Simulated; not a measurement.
```xyz
48
Lattice="3.5715 0.0003 0.0241 0.0003 3.5702 -0.1002 0.3510 0.2040 29.6706" Properties=species:S:1:pos:R:3 pbc="T T T"
C      3.4948     3.1612     1.6737
C      1.7025     1.3808     1.7029
C      1.0260     0.2590     0.8670
C      2.4153     2.4307     0.8487
C      1.6957     3.2149     3.4470
C      3.4784     1.4332     3.5432
C      2.6245     0.5445     2.6538
C      0.7776     2.2651     2.5941
C      3.4682     3.2668     5.2618
C      1.6820     1.4812     5.2997
C      0.7981     0.5605     4.4261
C      2.5781     2.3522     4.3893
C      1.6705     3.3160     7.0341
C      3.4557     1.5315     7.0977
C      2.5701     0.6151     6.2236
C      0.7821     2.3974     6.1614
C      3.4453     3.3675     8.8320
C      1.6569     1.5796     8.8700
C      0.7713     0.6632     7.9958
C      2.5569     2.4489     7.9592
C      1.6492     3.4128    10.6040
C      3.4287     1.6344    10.6675
C      2.5450     0.7136     9.7938
C      0.7592     2.4982     9.7315
C      3.4501     3.5009    12.3995
C      1.6016     1.6499    12.4400
C      0.7485     0.7617    11.5501
C      2.5315     2.5503    11.5466
C      1.8162     3.3308    14.1436
C      3.1953     1.9407    14.2264
C      2.5241     0.8147    13.3908
C      0.7322     2.6042    13.3191
Hf     3.2082     0.1664    18.4991
Hf     1.4475     1.9117    15.8720
Hf     3.1598     0.3570    23.7207
Hf     1.3989     2.0667    21.0441
Hf     3.1182     4.0732    28.7929
Hf     1.3515     2.2456    26.2653
O      1.4013     0.1173    17.0317
O      3.2014     1.9228    17.3296
O      1.3836     0.3122    22.1640
O      3.1653     2.1115    22.5999
O      3.1909     2.0366    19.9766
O      1.4082     0.2379    19.5725
O      1.3599     4.0605    27.3352
O      3.1578     2.2938    27.7311
O      3.1508     2.1872    25.1904
O      1.3668     0.3889    24.7882
```

The first 32 atoms are the substrate (C-dia), the rest the film (HfO2, cut from the cubic phase).

Values marked by level come from PBE (plane waves to 420 eV, PAW); HSE06 (plane waves to 420 eV, PAW). Geometries and values that name no level are of the first. Spin–orbit coupling is left out; PBE gaps are too small against experiment. Its k-point mesh 7×7×1, Fermi–Dirac width 0.05 eV. HSE06 ran on meshes of its own (9×9×9); its edges and gaps are taken over the mesh and over extra points off it, mostly where PBE has its edges.

Task: Describe the bonding at the interfaces.

Result: A periodic stack without vacuum, HfO2 (0 0 1) on diamond (0 0 1) (film cut from the cubic phase and strained to the substrate, faces as cut; on relaxing, its oxygen columns shifted alternately up and down, as in tetragonal HfO2): substrate slab C32, film Hf6O10, surface cells [[0, -1], [2, 1]] and [[1, 0], [1, 1]], film strained by -0.9 and -0.9 %, faces C/C and Hf/Hf as cut (like faces can put a slab off its formula).
| Quantity | Value |
|---|---|
| interface area | 12.8 Å² |
| period | 29.66 Å |
| gaps between the outermost planes at the two interfaces | 1.66 and 1.65 Å |
| C–Hf contacts across the interfaces within 1.22 times the sum of covalent radii | 12, mean 2.59 Å |
| spin-polarised check at this geometry | falls back to no moment |
